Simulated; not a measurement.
# A constructed model of the (0001) surface of wurtzite ZnO (in the relaxation 2 O–Zn bonds formed), Zn-terminated, 2x2 O adatom started at T1, moved to a threefold hollow in the relaxation (bottom of the slab: 2 H on 4 bottom sites)

These are PBE (plane waves to 420 eV, PAW) values and carry that method's errors.

Set-up: 43 atoms, 14.2 Å thick at the start with caps and adatoms; mesh 4x4x1; 0.025 eV smearing; dipole correction on; 8 atoms held, the rest relaxed; held to the start's symmetry, so lower structures may exist; no spin, no spin-orbit, no U. In PBE it is, or lies within 0.01 eV a 1x1 cell of, the lowest of the 3 structures of its composition computed so far; subsurface sites and larger cells were not tried.

```json
{
 "gap_of_the_slab_on_its_k_mesh": "0.42 eV",
 "highest_filled_level_below_the_top_vacuum_level": "5.81 eV",
 "energy_released_by_relaxation": "3.45 eV",
 "cost": "about 50 core-minutes (a rough figure)"
}
```
